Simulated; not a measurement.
We consider Ca2ZnN2 (I4/mmm, No. 139), described by PBE-D4 (PAW).

Numerical settings: plane-wave cutoff 500 eV, 16×16×16 k mesh, gaussian smearing 0.02 eV, scalar-relativistic PAW data made under PBE.

Cell (relaxed at this level):

```cif
data_Ca2N2Zn
_chemical_formula_sum 'Ca2 Zn1 N2'
_space_group_name_H-M_alt 'P 1'
_space_group_IT_number 1
_cell_length_a 6.74342
_cell_length_b 6.74342
_cell_length_c 6.74342
_cell_angle_alpha 149.404
_cell_angle_beta 149.404
_cell_angle_gamma 43.816
loop_
_space_group_symop_operation_xyz
  'x, y, z'
loop_
_atom_site_label
_atom_site_type_symbol
_atom_site_fract_x
_atom_site_fract_y
_atom_site_fract_z
_atom_site_occupancy
Ca1 Ca 0.66311 0.66311 0.00000 1
Ca2 Ca 0.33689 0.33689 0.00000 1
Zn1 Zn 0.00000 0.00000 0.00000 1
N1 N 0.85370 0.85370 0.00000 1
N2 N 0.14630 0.14630 0.00000 1
```

### Question
Estimate the band gap that the calculation returns.

### Answer

band gap: 0.72 eV (on the SCF k mesh)

Measured, for comparison: band gap 1.6 eV (temperature not stated, not corrected to a static lattice; as tabulated in Kumar and Gautam (2023), arXiv:2209.12458). Computed (rounded) less measured: band gap -0.88 eV.

Computed values are for the static lattice.

The result took around 4 core-minutes (rough).
